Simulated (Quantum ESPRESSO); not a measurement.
## Converging shifted k-point meshes: CdF2 (I4mm, 3 atoms in the cell)

```
CdF2
1.0
    0.00000     2.68691     2.68691
    2.68691     0.00000     2.68691
    2.68691     2.68691     0.00000
Cd F
1 2
Cartesian
  0.00000   0.00000   0.05000
  1.34346   1.34346   1.34346
  4.03037   4.03037   4.03037
```

Method: PBEsol, GBRV 1.5 ultrasoft (PBESOL) pseudopotentials (plane waves; Quantum ESPRESSO 7.5).

Base settings: ecutwfc = 40 Ry; ecutrho = 200 Ry; occupations = smearing; smearing = fd; degauss = 0.00147 Ry; potentials = {Cd: cd_pbesol_v1.uspp.F.UPF, F: f_pbesol_v1.4.uspp.F.UPF}; K_POINTS = automatic 8 8 8 0 0 0; conv_thr = 1e-09 Ry.

Shifted meshes do not hold Γ, so a gap read on them misses any band edge there.

Only quantities that move along the ladder and can be compared are tabulated.

The count of work is k-points × plane waves × bands × iterations; it is no time. 

The starting cell has typed, rounded lattice constants, without a prior relaxation at this level. Its lattice was rescaled by up to half a per cent. One atom was moved a little off its site on purpose.

| K_POINTS | free energy less the last step's (meV/atom) | pressure (GPa) | gap on the mesh (eV) | count of work / last |
|---|---|---|---|---|
| automatic 2 2 2 1 1 1 | -4.68 | 0.61 | 5.092 | 0.00081 |
| automatic 3 3 3 1 1 1 | -0.17 | 0.69 | 4.033 | 0.0031 |
| automatic 4 4 4 1 1 1 | 0.00 | 0.70 | 3.600 | 0.0063 |
| automatic 5 5 5 1 1 1 | 0.03 | 0.70 | 3.360 | 0.012 |
| automatic 6 6 6 1 1 1 | -0.01 | 0.71 | 3.236 | 0.020 |
| automatic 7 7 7 1 1 1 | -0.01 | 0.71 | 3.150 | 0.031 |
| automatic 8 8 8 1 1 1 | -0.01 | 0.71 | 3.101 | 0.045 |
| automatic 9 9 9 1 1 1 | -0.01 | 0.71 | 3.061 | 0.064 |
| automatic 10 10 10 1 1 1 | -0.01 | 0.71 | 3.036 | 0.086 |
| automatic 11 11 11 1 1 1 | 0.00 | 0.71 | 3.014 | 0.11 |
| automatic 12 12 12 1 1 1 | 0.00 | 0.71 | 3.000 | 0.15 |
| automatic 14 14 14 1 1 1 | 0.00 | 0.71 | 2.979 | 0.23 |
| automatic 15 15 15 1 1 1 | 0.01 | 0.71 | 2.970 | 0.28 |
| automatic 17 17 17 1 1 1 | 0.00 | 0.71 | 2.959 | 0.41 |
| automatic 19 19 19 1 1 1 | 0.00 | 0.71 | 2.951 | 0.57 |
| automatic 23 23 23 1 1 1 | 0.00 | 0.71 | 2.940 | 1.0 |

Coarsest K_POINTS that holds the free energy within 0.5 meV/atom of the last step, with all finer ones: automatic 3 3 3 1 1 1, at 0.0031 of the last step's count of work; the step before is off by 4.7 meV/atom.

Coarsest K_POINTS that holds the pressure within 0.05 GPa of the last step, with all finer ones: automatic 3 3 3 1 1 1, at 0.0031 of the last step's count of work; the step before is off by 0.10 GPa.
